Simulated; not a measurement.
## What tensor shear ε_xy = +0.33 % does to BaZrO3

The reference is BaZrO$_{3}$ in the cubic perovskite structure (space group Pm-3m, No. 221; a = 4.227 Å). Axes: x, y, z lie along the cube axes.

Perturbation: tensor shear ε_xy = +0.33 % (engineering shear γ = 0.0066), atoms relaxed at fixed cell.

Computed with an electronic-structure code, PBE, PAW, cutoff 420 eV, no spin-orbit coupling. k-mesh 8×8×8 (Γ-centred); smearing 0.05 eV (Fermi–Dirac).

The volume per atom remains 15.11 Å³ and the space group changes from Pm-3m (No. 221) to Cmmm (No. 65). The shortest interatomic distance is still 211.4 pm and the energy hardly moves. The pressure (mean of the normal stresses, compression positive) stays 0.01 GPa and the band gap shrinks by 0.03 eV (3.18 eV → 3.15 eV). The gap character amounts to indirect, T → Γ and the stress (xx, yy, zz, yz, xz, xy; compression positive) is (0.01, 0.01, 0.01, 0.00, 0.00, -0.55) GPa.

Final structure:

```xyz
5
Lattice="4.2272 0.0139 0.0000 0.0139 4.2272 0.0000 0.0000 0.0000 4.2272" Properties=species:S:1:pos:R:3 pbc="T T T"
Ba     0.0000     0.0000     0.0000
Zr     2.1206     2.1206     2.1136
O      2.1136     0.0070     2.1136
O      0.0070     2.1136     2.1136
O      2.1206     2.1206     0.0000
```

Cost of the whole job for the changed cell (relaxation, final SCF and bands): roughly 30 core-seconds.

The cells carry an imposed strain or load. Whether these cells are dynamically stable was not tested. k-point labels follow each cell's own Brillouin zone.
